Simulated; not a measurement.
How far PBE-D3(BJ) and r2SCAN+rVV10 part for MoS2, tensor shear ε_yz = +3.15 %

The parent structure is MoS$_{2}$ in the 3R-MoS2 type structure (space group R3m, No. 160; layered, stacked along the Cartesian z axis).

```yaml
crystal:
  lattice:
    - [1.57661, 0.91026, 5.99789]
    - [-1.57661, 0.91026, 5.99789]
    - [0.00000, -1.82051, 5.99789]
  atoms:
    - { symbol: Mo, position: [0.00002, 0.00002, 0.00002] }
    - { symbol: S, position: [0.75353, 0.75353, 0.75353] }
    - { symbol: S, position: [0.57975, 0.57975, 0.57975] }
```

Cartesian axes are those of the cell as printed.

(Cell as relaxed with PBE-D3(BJ).)

Levels (PAW, earlier PAW set): PBE-D3(BJ) (420 eV, without spin-orbit coupling); r2SCAN+rVV10 (500 eV, without spin-orbit coupling).

Each level relaxes its own structure.

```csv
base,PBE-D3(BJ),r2SCAN+rVV10
volume per atom,17.22 Å³,18.03 Å³
lattice parameter a,3.153 Å,3.175 Å
band gap,0.77 eV,1.02 eV
```

One thing is altered: a pure shear with ε_yz = ε_zy = 0.0315; the atoms relax in the strained cell.

| quantity | PBE-D3(BJ) | r2SCAN+rVV10 |
|---|---|---|
| energy relative to the base (free energy F) | +6.0 meV/atom | ___ |
| shift of the gap caused by the change | -0.03 eV | ___ |
| pressure (mean of the normal stresses, compression positive) | 0.37 GPa | ___ |
| band gap | 0.74 eV | ___ |

Question: What does r2SCAN+rVV10 give?

Answer: 
- energy relative to the base (free energy F), r2SCAN+rVV10: +4.3 meV/atom
- shift of the gap caused by the change, r2SCAN+rVV10: -0.03 eV
- pressure (mean of the normal stresses, compression positive), r2SCAN+rVV10: 0.25 GPa
- band gap, r2SCAN+rVV10: 0.99 eV

PBE-D3(BJ)'s energy relative to the base lies 1.6 meV/atom above r2SCAN+rVV10's; PBE-D3(BJ)'s pressure lies 0.112 GPa above r2SCAN+rVV10's; PBE-D3(BJ)'s band gap lies 0.25 eV below r2SCAN+rVV10's; the two agree on the shift of the gap caused by the change. Neither level is exact; r2SCAN+rVV10 is the comparison here, not a measurement.

No phonon test of stability was made.
